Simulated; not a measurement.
A (5,5) germanium nanotube has 20 atoms in a period of 4.034 Å, a mean diameter of 11.25 Å, and lies 20 meV/atom over the flat sheet relaxed at the same level.

Level of theory: PBE (plane waves to 420 eV, PAW). Mesh 1×1×18. No spin polarisation. It repeats along c; a and b span vacuum. A hypothetical model, rolled from the flat sheet. Only distortions within the start's symmetry and period were free. Values not marked SOC lack spin–orbit coupling.

Problem. Which bending rigidity of the sheet does this imply in the thin-plate picture?

Solution. A plate bent to radius R stores D/(2R²) an area. The area an atom is π × 11.25 × 4.034/20 = 7.13 Å², so the stored energy is 0.020/7.13 = 0.0028 eV/Å². With R = 5.625 Å, D = 2R² × 0.0028 = 0.18 eV.
